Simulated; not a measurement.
# Effect of uniaxial strain ε_zz = +0.50 % on SnSe2

Consider SnSe2 in the CdI2 type structure (space group P-3m1, No. 164; a = 3.8402 Å, c = 6.0066 Å; layered, stacked along the Cartesian z axis). Axes: x lies along a and z along c of the hexagonal cell.

Perturbation: the cell is stretched by 0.50 % along z with no lateral relaxation, atoms relaxed at fixed cell.

Level of theory: Kohn–Sham DFT with the PBE-D3(BJ) functional, run with PAW and 420 eV plane waves, no spin-orbit coupling. Settings: 10×10×6 k-points, 0.05 eV Fermi–Dirac smearing.

| quantity | base | changed | shift |
|---|---|---|---|
| volume per atom | 25.57 Å³ | 25.70 Å³ | +0.13 Å³ |
| shortest interatomic distance | 2.730 Å | 2.731 Å | +0.001 Å |
| energy relative to the base (free energy F) | 0 meV/atom | +0.1 meV/atom | +0.1 meV/atom |
| pressure (mean of the normal stresses, compression positive) | 0.00 GPa | -0.11 GPa | -0.11 GPa |
| band gap | 0.36 eV | 0.40 eV | +0.034 eV |
| gap character | indirect, K–Γ (79 % along) → k = (0, 0.400, 1/3) in the run's primitive reciprocal basis | indirect, K–Γ (79 % along) → k = (0, 0.400, 1/3) in the run's primitive reciprocal basis | – |
| smallest direct gap | 0.82 eV | 0.85 eV | +0.03 eV |
| width of the top valence band | 1.99 eV | 1.94 eV | -0.057 eV |
| electron mass | – | 0.18 mₑ along x, 0.64 mₑ along y, 0.24 mₑ along z (off the special points) | – |
| stress (xx, yy, zz, yz, xz, xy; compression positive) | – | (-0.09, -0.09, -0.16, 0.00, 0.00, 0.00) GPa | – |

Cost of the whole job for the changed cell (relaxation, final SCF and bands): about 28 core-seconds (a rough figure).

Band edges are the extremes among the computed k-points (band path and mesh); the conduction edge is a mesh point, so the true gap can be somewhat smaller. Effective masses come from finite differences of ±0.01 Å⁻¹ around these points. Whether these cells are dynamically stable was not tested.
